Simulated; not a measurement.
```
CELL_PARAMETERS angstrom
      2.85412     0.00000     0.00000
     -1.42706     2.47174     0.00000
      0.00000     0.00000    32.98293
ATOMIC_POSITIONS crystal
  Al 0.00000 0.00000 0.99951
  Al 0.33333 0.66667 0.07127
  Al 0.00000 0.00000 0.14286
  Al 0.33333 0.66667 0.21445
  Al 0.00000 0.00000 0.28620
  Al 0.33333 0.66667 0.35746
  Al 0.66667 0.33333 0.42825
  Al 0.00000 0.00000 0.49951
  Al 0.66667 0.33333 0.57127
  Al 0.00000 0.00000 0.64286
  Al 0.66667 0.33333 0.71445
  Al 0.00000 0.00000 0.78620
  Al 0.66667 0.33333 0.85746
  Al 0.33333 0.66667 0.92825
```

Method: PBE (plane waves to 420 eV, PAW). Scalar-relativistic, without spin–orbit coupling. Its k-point mesh 27×27×3, Fermi–Dirac width 0.1 eV.

This stack holds a planar fault. Which, and at what energy?

2 × I2 fault in 2H of Al (in a parent form that need not be the stable one), layers hhhhhcchhhhhcc; about -165 mJ/m² each.
